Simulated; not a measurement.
Given:

```yaml
crystal:
  lattice:
    - [0.04639, 2.37467, 2.37467]
    - [2.37467, 0.04639, 2.37467]
    - [2.37467, 2.37467, 0.04639]
  atoms:
    - { symbol: B, position: [0.00100, 0.00100, 0.00100] }
    - { symbol: As, position: [0.24900, 0.24900, 0.24900] }
```

These are PBE with spin-orbit coupling, rigid bands (plane waves, PAW) values and carry that method's errors. Condition of this run: biaxial stress in (111) of 9.6 GPa (compression positive) (the target of the relaxation). Geometry: cell and atoms relaxed with PBEsol, then loaded as said.

Task: What conductivity effective mass do dilute electrons have at 300 K, taking σ averaged over directions?

Result: 0.32 mₑ.

Task: Predict the hole conductivity mass (n e² τ/σ) at 300 K, again with σ averaged over directions.

Result: 0.33 mₑ. The stress makes the mass anisotropic: holes are heavier along [111] than in the (111) plane, electrons lighter.

Task: And the band gap?

Result: 0.93 eV at this level; semilocal functionals usually fall short of the measured gap.

Rigid bands, one relaxation time for all states, no polarons. Geometry: cell and atoms relaxed with PBEsol.
